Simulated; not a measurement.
Take MnIr (space group P4/mmm, No. 123; ferromagnetic; relaxed with 0.1 eV smearing) as the base.

```yaml
crystal:
  lattice:
    - [2.62351, 0.00000, 0.00000]
    - [0.00000, 2.62351, 0.00000]
    - [0.00000, 0.00000, 3.61471]
  atoms:
    - { symbol: Mn, position: [0.50000, 0.50000, 0.50000] }
    - { symbol: Ir, position: [0.00000, 0.00000, 0.00000] }
```

Method: PBEsol (plane waves to 420 eV, PAW, no SOC).

Before the change:

The pressure is 0.0 GPa, the largest site moment is 1.15 μB and the magnetic state is ferromagnetic.

Perturbation: the cell is scaled by 0.9849 in all directions; the atoms relax in the strained cell.

### Question
What does the calculation give for the pressure after the change?

### Answer
The pressure (mean of the normal stresses, compression positive) goes from zero to 15.7 GPa.

### Question
Predict the new largest site moment.

### Answer
The largest site moment falls by 0.24 μB (1.15 μB → 0.91 μB).

### Question
What happens to the energy relative to the base?

### Answer
The energy increases by 26 meV/atom.

Real MnIr is antiferromagnetic, with antiparallel Mn neighbours in the Mn planes. This cell has only one Mn atom and can't hold that order, so the values are those of a hypothetical ferromagnetic state. Stability against distortions was not tested.

The program is a quantum-chemistry and plane-wave code.
